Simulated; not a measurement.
Consider CuAu (space group P4/mmm, No. 123; relaxed with 0.1 eV smearing).

```
CuAu
1.0
    2.86941     0.00000     0.00000
    0.00000     2.86941     0.00000
    0.00000     0.00000     3.64523
Cu Au
1 1
Direct
  0.00000   0.00000   0.00000
  0.50000   0.50000   0.50000
```

Cartesian axes are those of the cell as printed.

Level of theory: PBE (plane waves to 420 eV, PAW, without spin-orbit coupling).

Base values:

```
Quantity                         Value
-----------------------------  -------
Shortest interatomic distance  2.727 Å
Pressure                       0.0 GPa
Band gap                          zero
```

Modification: the cell is stretched by 0.50 % along z with no lateral relaxation; the atoms relax in the strained cell.

Problem. Estimate the effect on the shortest interatomic distance.

Solution. The shortest interatomic distance goes up by 0.006 Å, from 2.727 Å to 2.733 Å.

Problem. What happens to the pressure?

Solution. The pressure (mean of the normal stresses, compression positive) goes from zero to -0.7 GPa.

Problem. How does this affect the energy relative to the base?

Solution. The energy stays essentially unchanged.

Problem. How does this affect the band gap?

Solution. The band gap is still zero.

Stability against distortions was not tested. All final runs are without spin polarisation.

The program is a first-principles code.
